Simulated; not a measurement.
A 48-atom cell of Pt on the W site in monolayer 1H WSe2, charge 0, off equilibrium (a step of a relaxation). Computed with PBE, PAW (plane waves to 420 eV). 3×3×1 Γ-centred k-points, no spin polarisation. The relaxation began from host sites, with small random moves.

```
48
Lattice="13.281 0.000 0.000 -6.640 11.502 0.000 0.000 0.000 20.000" Properties=species:S:1:pos:R:3 pbc="T T T"
Pt     0.003     1.161    10.008
Se     1.793     0.935    11.687
Se     1.785     0.935     8.322
W     -1.663     4.835     9.992
Se    -0.001     3.857    11.640
Se     0.001     3.867     8.337
W     -3.317     7.693     9.999
Se    -1.665     6.734    11.682
Se    -1.665     6.740     8.312
W     -4.854    10.520    10.006
Se    -3.271     9.565    11.712
Se    -3.276     9.570     8.291
W      3.426     1.980     9.998
Se     5.011     0.967    11.696
Se     5.011     0.965     8.301
W      1.661     4.837     9.993
Se     3.311     3.870    11.683
Se     3.316     3.869     8.312
W      0.000     7.680     9.998
Se     1.663     6.734    11.683
Se     1.666     6.740     8.313
W     -1.659    10.552    10.000
Se     0.001     9.592    11.674
Se     0.001     9.595     8.324
W      6.641     1.927     9.999
Se     8.273     0.967    11.696
Se     8.273     0.966     8.302
W      4.968     4.825    10.000
Se     6.641     3.866    11.667
Se     6.638     3.865     8.329
W      3.317     7.692    10.002
Se     4.983     6.734    11.684
Se     4.982     6.736     8.319
W      1.662    10.553    10.000
Se     3.276     9.569    11.711
Se     3.277     9.568     8.291
W      9.855     1.985    10.000
Se    11.493     0.942    11.686
Se    11.498     0.941     8.323
W      8.312     4.826     9.996
Se     9.966     3.874    11.682
Se     9.964     3.870     8.309
W      6.640     7.680    10.001
Se     8.298     6.734    11.681
Se     8.296     6.738     8.316
W      4.856    10.523    10.003
Se     6.640     9.609    11.654
Se     6.642     9.610     8.351
```

### Question
Which atoms (counted from 1) feel the largest forces, and how much energy is released by the end of this relaxation?

### Answer

```
atom     Fx     Fy     Fz  size (eV/Å)
----  -----  -----  -----  -----------
Pt1    0.00   0.28   0.02         0.28
Se6    0.00   0.06   0.16         0.17
Se5    0.00   0.02  -0.16         0.16
W16   -0.12  -0.09   0.01         0.15
```
Relaxation lowers the energy by 0.13 eV.
